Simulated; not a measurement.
Results of r²SCAN+SOC (plane waves, PAW) for BaAl₄ (I4/mmm, No. 139).

Numerical settings: plane-wave cutoff 560 eV, 18×18×18 k mesh, Fermi–Dirac smearing 0.05 eV, PAW data made under PBE.

Equation-of-state points:

```
V (Å³/atom)  E − E_lowest (meV/atom)  P (GPa)
-----------  -----------------------  -------
22.676                          6.92    2.420
23.148                          1.68    1.153
23.620                          0.00    0.006
24.093                          1.53   -1.028
24.565                          5.96   -1.960
```

### Question
Estimate the bulk modulus and its pressure derivative from these points.

### Answer
V0 = 23.623 Å³/atom, B0 = 54.4 GPa, B′ = 4.1 (fit to the energies at full precision).

Shape and atoms are relaxed at each volume.

Note: the bulk modulus comes from volumes at which shape and atoms were relaxed.

Computed values are for the static lattice.
